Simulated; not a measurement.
Consider BeSe in the zinc blende structure (space group F-43m, No. 216; a = 5.1618 Å). Axes: x, y, z lie along the cube axes.

Structures relaxed with r2SCAN, spin-orbit coupling left out.

Base:

Simulated powder pattern, Co Kα, λ = 1.79026 Å (kinematic, ideal powder, no thermal factors, no anomalous dispersion; the 8 strongest lines at most, above 2 %, up to 2θ = 90°):

| 2θ (°) | I/Imax (%) | hkl |
|---|---|---|
| 34.96 | 100 | (111) |
| 40.59 | 42 | (200) |
| 58.75 | 39 | (220) |
| 70.22 | 40 | (311) |
| 73.84 | 10 | (222) |
| 87.84 | 6.8 | (400) |

Modification: the symmetric strain tensor [-0.0044 0.0005 -0.0026; 0.0005 0.0003 -0.0030; -0.0026 -0.0030 -0.0036], atoms relaxed at fixed cell.

After the change:

Simulated powder pattern, Co Kα, λ = 1.79026 Å (kinematic, ideal powder, no thermal factors, no anomalous dispersion; the 8 strongest lines at most, above 2 %, up to 2θ = 90°):

```json
[
 {"2θ (°)": "34.90", "I/Imax (%)": "100", "hkl": "(111)"},
 {"2θ (°)": "35.05", "I/Imax (%)": "99", "hkl": "(-1 1 1)"},
 {"2θ (°)": "35.08", "I/Imax (%)": "99", "hkl": "(1 1 -1)"},
 {"2θ (°)": "35.17", "I/Imax (%)": "98", "hkl": "(1 -1 1)"},
 {"2θ (°)": "40.57", "I/Imax (%)": "56", "hkl": "(002)"},
 {"2θ (°)": "40.74", "I/Imax (%)": "55", "hkl": "(020)"},
 {"2θ (°)": "40.77", "I/Imax (%)": "55", "hkl": "(200)"},
 {"2θ (°)": "58.84", "I/Imax (%)": "51", "hkl": "(220)"}
]
```

The indices refer to the base's conventional cell; one index is shown for lines that coincide. The space group is now P1 (No. 1).

Stability against distortions was not tested.
